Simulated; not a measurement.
An input (DFT with PBEsol, PAW potentials and a 420 eV plane-wave cutoff, no spin-orbit coupling, earlier PAW set):

Input:
```yaml
crystal:
  lattice:
    - [-2.5293668399, 2.5293668399, 6.043092947]
    - [2.5293668399, -2.5293668399, 6.043092947]
    - [2.5293668399, 2.5293668399, -6.043092947]
  atoms:
    - { symbol: Zn, position: [0, 0, 0] }
    - { symbol: Zn, position: [0.75, 0.25, 0.5] }
    - { symbol: S, position: [0.5, 0.5, 0] }
    - { symbol: S, position: [0.25, 0.75, 0.5] }
    - { symbol: P, position: [0.375, 0.3840187744, 0.5090187744] }
    - { symbol: P, position: [0.875, 0.8659812256, 0.4909812256] }
    - { symbol: P, position: [0.1340187744, 0.625, 0.0090187744] }
    - { symbol: P, position: [0.6159812256, 0.125, 0.9909812256] }
basis: { ecutwfc: 420, ecutrho_ratio: 4, xc_grid: 2, fft_grid_basis: typed }
kpoints: { mp_grid: { grid: [13, 13, 13] } }
hamiltonian:
  xc: pbesol
  dispersion: none
  pseudopotentials: { paw: { folder: ./paw }, kind: paw }
scf: { occupations: { method: fermi_dirac, width: 0.05 }, convergence: { dr2_threshold: 0.0000000008 } }
output: { forces: true, stress: true }
checkpoint: { write: state.ck, write_every: 1000 }
```

Question: Which symmetry and how many k-points will the program report, and about how many plane waves at Γ?

Answer: Space group I-42d (ITA 122) with 8 operations, k-points 196 of 2197, and 3041 plane waves at Γ.

Whether these cells are dynamically stable was not tested. The final runs are not spin-polarised. The cell was made from ZnSiP2 by this change: Si → S; the result is a hypothetical phase, not in the database extracts checked. ZnP2S changed shape or symmetry markedly on relaxing and may have left the parent's structure type.
